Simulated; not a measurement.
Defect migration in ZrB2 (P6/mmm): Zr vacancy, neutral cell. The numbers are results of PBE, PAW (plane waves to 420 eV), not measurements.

81-site cell at the relaxed PBE lattice, a 2×2×2 k-point mesh shifted by half a step along c, smearing 0.10 eV, spin-restricted, no finite-size correction. Energies are static. Forms of the defect that were not tried may lie lower.

Barriers: single points on a 3×3×3 k-point mesh shifted by half a step along c at the bands' geometries (they differ from the bands' own by up to 0.14 eV, and are uncertain by about as much).

A. a nearby Zr atom hops onto the vacant site; the atom moves 3.57 Å along (0.00, 0.00, -1.01) of the unit cell; the moving atom starts with neighbours 12 B at 2.54; 6 Zr at 3.17 Å and ends with 12 B at 2.54; 6 Zr at 3.17 Å; saddle order not checked, on a symmetry element.
B. a nearby Zr atom hops onto the vacant site; the atom moves 3.09 Å along (0.00, -0.97, 0.00) of the unit cell; the moving atom starts with neighbours 4 B at 2.53, 4 B at 2.55, 4 B at 2.57; 2 Zr at 3.13, 2 Zr at 3.19, Zr at 3.25 Å and ends with 4 B at 2.53, 4 B at 2.55, 4 B at 2.57; 2 Zr at 3.13, 2 Zr at 3.19, Zr at 3.25 Å; saddle order not checked, on a symmetry element.

A band can be held on a symmetry element, so unchecked saddle points there may be too high.

Question: Order them by forward barrier (lowest first) at the level PBE, PAW.

Answer: B (5.98 eV), A (8.17 eV)
